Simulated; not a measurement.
Ag on the 1x1 (110) surface of 3C silicon carbide (cut with top plane C + Si), one in a 2x2 cell, started at the site 'hollow C-C-Si-Si'

Host crystal: 3C silicon carbide, with a band gap (PBE, scalar-relativistic without spin-orbit coupling).

The numbers are results of PBE (plane waves to 420 eV, PAW), not measurements.

Slab: 49 atoms, 7.7 Å thick at the start under the adsorbate (thin: gaps and levels are the slab's own); k 3x3x1, smearing 0.01 eV, dipole-corrected; 24 atoms held, the rest relaxed; held to the start's symmetry, so lower structures may exist; spin-polarised, ending with about 0.1 μB a cell, a value that depends on the mesh; orders that need a larger cell were not tried, no spin-orbit, no U, no dispersion correction. The slab shows no gap over 0.04 eV on its mesh. At the end it is bonded to 2 C + 2 Si. In PBE it is, or lies within 0.03 eV of, the lowest of the starts that converged.

```
Item                                                                                                                     Value
--------------------------------------------------------------------------------------  --------------------------------------
adsorption energy against an atom of fcc Ag                                                                            0.62 eV
work function of the top face                                                                                          3.92 eV
change of the step from the bottom to the top vacuum level, against the clean slab                                    -1.12 eV
energy released by relaxation                                                                                          0.25 eV
height of the binding atom over the mean of the host atoms within 0.3 Å of the top one                                 1.483 Å
nearest host atoms of the binding atom                                                  C at 2.46 Å, C at 2.46 Å, Si at 2.57 Å
largest move of a host atom                                                                                             0.16 Å
cost                                                                                            around 11 core-minutes (rough)
```

A negative adsorption energy means that the adsorbate is more stable on the surface than in its reference.
